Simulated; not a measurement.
For PbS (Fm-3m, No. 225, 2 atoms in the cell; start mp-1057015), PBE-D3(BJ) (PAW) gives:

| Quantity | Result |
|---|---|
| lattice constant a | 5.934 Å |
| cohesive energy | 3.89 eV/atom |

Question: What does r²SCAN+rVV10 (plane waves, PAW) give for the same quantities?

Answer: 
- lattice constant a: 5.942 Å (increases by 0.1 %)
- cohesive energy: 3.76 eV/atom (falls by 0.13 eV/atom)

Changes are worked out from the printed values.

Unless a cell is named, each level is at its own relaxed cell (PBE-D3(BJ) 26.12, r²SCAN+rVV10 26.23 Å³/atom).

Levels without +SOC leave out spin–orbit coupling, which shifts energies and cells of such heavy elements.

Caveats: a distance lies near a switch of the dispersion term, which can move the cell (PBE-D3(BJ)); the relaxation could not lower the start's symmetry, so the cell can be a saddle point above a distorted one (PBE-D3(BJ), r²SCAN+rVV10). The program's density-functional and Hartree–Fock values are scalar-relativistic unless marked +SOC, with PAW data made under PBE.

A start named mp-… is a Materials Project structure, which need not be a measured phase.

The program is a code for electronic structure.
